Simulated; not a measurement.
rock salt LiBr, (110) cell, on its own PBE lattice.

```yaml
crystal:
  lattice:
    - [3.89616, 0.00000, 0.00000]
    - [0.00000, 5.51000, 0.00000]
    - [0.00000, 0.00000, 3.89616]
  atoms:
    - { symbol: Li, position: [0.00000, 0.00000, 0.00000] }
    - { symbol: Br, position: [0.00000, 0.50000, 0.00000] }
    - { symbol: Li, position: [0.50000, 0.50000, 0.50000] }
    - { symbol: Br, position: [0.50000, 0.00000, 0.50000] }
```

Methods: PBE (plane waves to 420 eV, PAW); PBE with spin-orbit coupling (plane waves to 420 eV, PAW); HSE06 (plane waves to 420 eV, PAW). Geometries and values that name no level are of the first. Values not marked SOC have no spin–orbit coupling; PBE gaps are too small against experiment. Its k-point mesh 8×6×8, Fermi–Dirac width 0.01 eV. HSE06 ran on meshes of its own (5×4×5); its edges and gaps are taken over the mesh and over extra points off it, mostly where PBE has its edges.

All levels ran on one geometry.

| level | mesh | gap (eV) | valence edge over the mean potential (eV) | conduction edge (eV) |
|---|---|---|---|---|
| PBE | 8×6×8 | 4.91 | 0.72 | 5.63 |
| HSE06 | 5×4×5 | … | … | … |
| PBE+SOC | 8×6×8 | 4.74 | 0.89 | 5.63 |

Question: What belongs in the gaps?

Answer: 
- HSE06, gap (eV): 6.13
- HSE06, valence edge over the mean potential (eV): -0.12
- HSE06, conduction edge (eV): 6.01
